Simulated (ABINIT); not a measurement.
A self-consistent single point of InHO₂ (Pmn2_1, 8 atoms in the cell) with ABINIT.

Level of theory: PBEsol, norm-conserving pseudopotentials (PseudoDojo nc-sr-04 PBEsol standard) (plane waves; ABINIT).

```
CELL_PARAMETERS angstrom
      3.29850     0.00000     0.00000
      0.00000     4.59052     0.00000
      0.00000     0.00000     5.30213
ATOMIC_POSITIONS crystal
  In 0.00000 0.72794 0.00035
  In 0.50000 0.27206 0.50035
  H  0.00000 0.80110 0.47911
  H  0.50000 0.19890 0.97911
  O  0.00000 0.52282 0.63851
  O  0.50000 0.47718 0.13851
  O  0.00000 0.98158 0.36403
  O  0.50000 0.01842 0.86403
```

Reference input (self-consistent single point, DFT, LDA (PW92), plane waves, norm-conserving pseudopotentials (PseudoDojo nc-sr-04 LDA standard)): pseudos = [In.upf, H.upf, O.upf]; ecut = 84 Ry; ixc = 7; occopt = 3; tsmear = 0.01 eV; ngkpt = 7 5 4; nshiftk = 1; shiftk = 0 0 0; potentials = PseudoDojo nc-sr-04 LDA standard; nband = 34; kptopt = 1; nstep = 50. This run's input differs from it in these lines:

```diff
@@ -1,2 +1,2 @@
-# InHO2, PseudoDojo nc-sr-04 LDA standard
+# InHO2, PseudoDojo nc-sr-04 PBEsol standard
 pp_dirpath "./"
@@ -22,3 +22,3 @@
 ecut 84 Ry
-ixc 7
+ixc -116133
 occopt 3
```

Its files differ too (potentials: PseudoDojo nc-sr-04 LDA standard → PseudoDojo nc-sr-04 PBEsol standard).

The program printed (abridged):

```
--- !BeginCycle
solver: {iscf: 7, nstep: 50, nline: 4, wfoptalg: 0, }
tolerances: {tolvrs: 1.00E-10, }
...

     iter   Etot(hartree)      deltaE(h)  residm     vres2
 ETOT  1  -198.63558645137    -1.986E+02 4.768E-01 1.218E+03
 ETOT  2  -199.52312590512    -8.875E-01 7.728E-02 8.606E+02
 ETOT  3  -199.77649215716    -2.534E-01 3.924E-02 3.454E+01
 ETOT  4  -199.78621587979    -9.724E-03 1.068E-02 2.599E+00
 ETOT  5  -199.78667477890    -4.589E-04 8.609E-03 5.993E-01
   [... 4 lines left out ...]
 ETOT 10  -199.78678522453    -4.764E-10 1.671E-03 2.642E-07
 ETOT 11  -199.78678522456    -3.953E-11 2.218E-03 2.802E-09
 ETOT 12  -199.78678522457    -8.811E-13 1.643E-03 3.358E-10
 ETOT 13  -199.78678522456     4.036E-12 1.873E-03 3.587E-12
 At SCF step   13       vres2   =  3.59E-12 < tolvrs=  1.00E-10 =>converged.

 Cartesian components of stress tensor (hartree/bohr^3)
  sigma(1 1)=  6.64645796E-06  sigma(3 2)=  0.00000000E+00
  sigma(2 2)= -7.53149662E-06  sigma(3 1)=  0.00000000E+00
  sigma(3 3)= -1.07961422E-05  sigma(2 1)=  0.00000000E+00

 ----iterations are completed or convergence reached----

 reduced coordinates (array xred) for    8 atoms
       0.000000000000      0.727940000000      0.000350000000
       0.500000000000      0.272060000000      0.500350000000
       0.000000000000      0.801100000000      0.479110000000
       0.500000000000      0.198900000000      0.979110000000
       0.000000000000      0.522820000000      0.638510000000
       0.500000000000      0.477180000000      0.138510000000
   [... lines left out ...]
 Fermi (or HOMO) energy (eV) =   4.81817   Average Vxc (eV)= -11.37129
   [... lines left out ...]
total_energy        : -1.99786785224562E+02
total_energy_eV     : -5.43647490290092E+03
band_energy         : -9.14979105039994E+00
...

-Cartesian components of stress tensor (GPa)         [Pressure=  1.1456E-01 GPa]
- sigma(1 1)=  1.95545512E-01  sigma(3 2)=  0.00000000E+00
- sigma(2 2)= -2.21584244E-01  sigma(3 1)=  0.00000000E+00
- sigma(3 3)= -3.17633416E-01  sigma(2 1)=  0.00000000E+00

 Calculation completed.
```

The run converged in 13 iterations. Against the reference run the pressure goes from -5.23 to 0.11 GPa, the largest force goes from 0.491 to 0.369 eV/Å and the gap on the mesh goes from 1.900 to 1.921 eV.

The starting cell comes from a database of computed structures (which also holds hypothetical and non-ambient phases and stackings), without a prior relaxation at this level.

Cost on one core of a shared machine: roughly 5 min.
